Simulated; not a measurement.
## TlBr: energy against strain

TlBr (CsCl type, Pm-3m, 28.301 Å³/atom at rest) under an equal strain ε in the (111) plane with the normal axis free, as in a coherent film. LDA in a plane-wave DFT program (PAW, default set), 420 eV, 9×9×9 Γ-centred mesh, Fermi-Dirac smearing 0.05 eV; ions are relaxed within the symmetry of each cell.

Here s stands for strain and y for E less E0.

| strain (%) | E less E0 (meV/atom) |
|---|---|
| -2.50 | ? |
| -1.25 | 1.46 |
| -0.83 | 0.64 |
| -0.42 | 0.16 |
| 0.00 | 0.00 |
| 0.42 | 0.17 |
| 0.83 | 0.65 |
| 1.25 | 1.45 |

The 7 complete rows are fitted with a parabola, y against s. Least squares gives y = 0.001 + 0.0000·s + 0.9309·s². Residuals (row less fit): 0.004, -0.002, -0.005, -0.001, 0.005, 0.008, -0.006; standard error 0.006 (degrees of freedom: 4). Twice the quadratic coefficient over the volume, 2 × 0.9309 meV × 10⁴ × 0.1602 / 28.301 Å³, is twice the biaxial elastic modulus of this plane = 105 ± 0.5 GPa.

**Question.** Estimate the missing y (s = -2.50); what did the run itself give?

**Answer.** y = 0.001 + 0.0000 × (-2.50) + 0.9309 × (-2.50)² = 5.819 meV/atom. The calculation gives 5.84 meV/atom, 0.021 meV/atom above the prediction (0.4 % of the range of y in the table). The row lies outside the fitted rows, so this is an extrapolation. From the scatter of the fitted rows alone, a prediction at this place has a standard error of 0.025 meV/atom, so the miss is 0.8 times that.

The parabola holds at the far end within the scatter of the fit. Both ions sit on inversion centres of the strained cell, so its symmetry keeps them from shifting against each other. Rows are the converged runs of the series near zero and its far end; series whose fitted rows scatter by over a few per cent of the range, as at a crossing or softening among them, aren't shown in this form. Most that stay on the fit to the last digits aren't either.
